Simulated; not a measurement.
A. BeTe (F-43m) (masses: r2SCAN with spin-orbit coupling; dielectric response: r2SCAN)
B. Be$_{2}$C (Fm-3m) (masses: PBEsol; dielectric response: LDA)
C. CdTe (F-43m) (masses: r2SCAN with spin-orbit coupling; dielectric response: LDA)

Order these by polar-phonon-limited hole mobility at 300 K, highest first (inputs computed with an electronic-structure code).

B (2500 cm²/(V·s)), A (1040 cm²/(V·s)), C (160 cm²/(V·s))

Mobilities by the iterated Boltzmann equation for weak coupling. Model: isotropic Fröhlich coupling of one parabolic band to one effective longitudinal optical (LO) phonon, from the dielectric constants and phonon modes at the zone centre, chosen so that α equals the sum over the polar modes. Acoustic, nonpolar, intervalley and impurity scattering are left out, and they lower the mobility further; with several valleys or bands the averaged mass is a rough stand-in. Semilocal functionals tend to overestimate ε∞, which makes α low and the mobility high.

Formula and space group known from diffraction (Crystallography Open Database), not checked to be the room-temperature form: Be2C (Fm-3m).
